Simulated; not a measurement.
# Effective masses and thermopower of Si (I4_1/amd)

```
Si
1.0
    0.00000     2.70588     2.75633
    2.70588     0.00000     2.75633
    2.70588     2.70588     0.00000
Si
2
Direct
  0.00000   0.00000   0.00000
  0.25000   0.25000   0.25000
```

Method: PBE with spin-orbit coupling, rigid bands (plane waves, PAW). Condition of this run: uniaxial stress along [001] of -1.8 GPa (compression positive) (the target of the relaxation). How the cell was made: cell and atoms relaxed with PBEsol, then loaded as said.

- band gap: 0.47 eV
- electron conductivity mass (300 K, dilute): 0.35 (x), 0.35 (y), 0.22 (z) mₑ
- hole conductivity mass (300 K, dilute): 0.31 (x), 0.31 (y), 0.34 (z) mₑ
- effective density of states N_c (300 K): 2.1e19 cm⁻³
- effective density of states N_v (300 K): 1.1e19 cm⁻³
- density-of-states mass, electrons: 0.89 mₑ
- density-of-states mass, holes: 0.58 mₑ
- Seebeck coefficient, n-type 1e19 cm⁻³, 300 K: -278 μV/K
- Seebeck coefficient, p-type 1e19 cm⁻³, 300 K: 272 μV/K
- best p-type power factor at 300 K for τ = 10 fs (best axis; densities from 1e16 to 1e21 cm⁻³ tried, whether or not they can be reached): 13.6 μW/(cm·K²) at 3e20 cm⁻³

Rigid bands; masses and Seebeck coefficients take one relaxation time τ for all states and one kind of carrier; polarons and phonon drag are left out. Geometry: cell and atoms relaxed with PBEsol.
